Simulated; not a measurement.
System: L1₂ (Cu3Au-type) Pt₃Co. Method: rVV10 (PAW).

Numerical settings: plane-wave cutoff 520 eV, 14×14×14 k mesh, Fermi–Dirac smearing 0.05 eV, spin-polarised with parallel moments, scalar-relativistic PAW data made under PBE.

Computed points:

```
V (Å³/atom)  E − E_lowest (meV/atom)  P (GPa)
-----------  -----------------------  -------
14.176                         41.45    15.59
14.478                         17.72     9.75
14.780                          4.31     4.60
15.081                          0.00     0.07
15.383                          3.70    -3.92
15.684                         14.47    -7.44
15.986                         31.46   -10.55
```

### Question
Estimate the bulk modulus from the pressures at 14.780 and 15.383 Å³/atom, and compare it with a fit to all energies.

### Answer
B = −V dP/dV. Between V = 14.780 and 15.383 Å³/atom, dP/dV = (-3.92 − (4.60))/(15.383 − 14.780) = -14.1 GPa per Å³/atom; at the midpoint 15.081 Å³/atom this gives B ≈ 213 GPa. The third-order Birch–Murnaghan fit gives V0 = 15.086 Å³/atom, B0 = 212 GPa, B′ = 5.3, which lies within 1 % of that estimate.

Spin–orbit coupling is not included.

The computed numbers hold no vibrational or temperature effects.
